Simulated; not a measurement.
**Point defect Si_C in metastable 2H silicon carbide**

All values below come from PBE, PAW (plane waves to 420 eV). Cell: 96 sites, 3×2×2; final energies on a 2×2×2 shifted mesh. Site at the start: the C site. Finite-size and sampling errors can reach tenths of an eV here. PBE underestimates the host's gap, which shifts levels and can delocalise carriers. Spin–orbit coupling is left out. Each state is the lowest found from its start.

Formation energies E_f are those of the neutral cell. Chemical conditions: C-rich (Δμ(C) = 0.00 eV, Δμ(Si) = -0.40 eV; only phases computed here count, gases as isolated molecules at 0 K); Si-rich (Δμ(C) = -0.40 eV, Δμ(Si) = 0.00 eV; only phases computed here count, gases as isolated molecules at 0 K). Reference phases: C: graphite, Si: silicon.

```tsv
charge	moment (μB)	largest move off a lattice site (Å)	E_f, C-rich (eV)	E_f, Si-rich (eV)	above the lowest spin state (eV)
+2	0.0	0.32	–	–	0.00
+2	not spin-polarised	0.32	–	–	0.00
+1	1.0	0.30	–	–	0.00
0	not spin-polarised	0.28	4.36	3.56	0.00
−1	1.0	0.29	–	–	0.00
```

Starting moments that weren't kept: charge +2 began with 2 μB and ended with 0.0.

At charge −1 the added electron's spin is spread thinly over the cell, so this row shows a carrier in the host beside the neutral antisite, not an electron bound at the defect.
